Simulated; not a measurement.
A geometry from early in the relaxation of a constructed model of the (100) surface of fcc Pd, a pseudomorphic layer of Al in the host's stacking (bottom of the slab: a bare face, its two planes held).

```xyz
7
Lattice="2.7886 0.0000 0.0000 0.0000 2.7886 0.0000 0.0000 0.0000 28.0000" Properties=species:S:1:pos:R:3 pbc="T T T"
Pd     1.3943     1.3943     8.1336
Pd     0.0000     0.0000    10.1054
Pd     1.3943     1.3943    12.0773
Pd     0.0000     0.0000    14.0491
Pd     1.3943     1.3943    16.0210
Pd     0.0000     0.0000    17.9928
Al     1.3943     1.3943    19.8664
```

Model: 7-atom slab, 11.7 Å thick at the start, 13x13x1 mesh, Fermi-Dirac 0.1 eV, dipole correction, one frame; symmetry of the start imposed; no spin, no spin-orbit, no U.

Problem. Which of the free atoms feel forces over three tenths of the largest with PBE, and what are they? Held atoms (counted from 1): 1, 2.

Solution. 

```json
[
 {"atom": "Pd6", "Fx (eV/Å)": "0.00", "Fy": "0.00", "Fz": "1.08"},
 {"atom": "Al7", "Fx (eV/Å)": "0.00", "Fy": "0.00", "Fz": "-0.76"}
]
```
